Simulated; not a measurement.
```xyz
20
Lattice="-4.0418 2.0288 -6.0461 4.0392 6.1365 2.0338 4.0584 2.0190 -6.0604" Properties=species:S:1:pos:R:3 pbc="T T T"
Pt     0.0401     4.0380    -8.0638
Pt     2.0326     6.1602    -8.0429
Pt     4.0085     8.1376    -8.0358
Pt     0.0271     2.0086    -6.0845
Au     2.0404     4.0757    -6.0609
Pt     4.0569     6.1481    -6.0546
Pt     6.0538     8.1107    -6.0308
Au     2.0441     2.0420    -4.0400
Au     4.0880     4.0802    -4.0308
Pt     6.0447     6.1459    -4.0279
Au    -2.0266     4.0292    -6.0633
Au     0.0020     6.1245    -6.0673
Pt     2.0533     8.1611    -6.0401
Au    -2.0352     1.9904    -4.0065
Au    -0.0378     4.0919    -4.0230
Au     2.0446     6.1443    -4.0123
Au    -0.0187     2.0188    -1.9905
Au     2.0277     4.0997    -2.0150
Pt     4.0861     6.1549    -1.9902
Pt    -0.0215    -0.0784    -0.0267
```

All values below come from PBE (plane waves to 420 eV, PAW). Spin–orbit coupling is left out. Its k-point mesh 6×6×6, Fermi–Dirac width 0.05 eV.

Problem. The cell above is already relaxed. Read off from its lattice and positions the composition and order of the alloy, the volume per atom and the bond lengths.

Solution. A 20-atom cell of (Au,Pt) started in the face-centred cubic structure, site fractions Au 0.500, Pt 0.500, short-range order 0.00 among the nearest mixed sites of the first mixed sublattice (0 is random, a negative value favours unlike neighbours), space group P1 at the end.
The volume per atom comes out as 16.73 Å³, the Au–Pt bonds (within 1.22 times the sum of covalent radii) is 2.881 Å on average, from 2.819 to 2.968 (60) and the Pt–Pt bonds (within 1.22 times the sum of covalent radii) comes out as 2.839 Å on average, from 2.794 to 2.911 (30). The Au–Au bonds (within 1.22 times the sum of covalent radii) is 2.883 Å on average, from 2.821 to 2.924 (30).
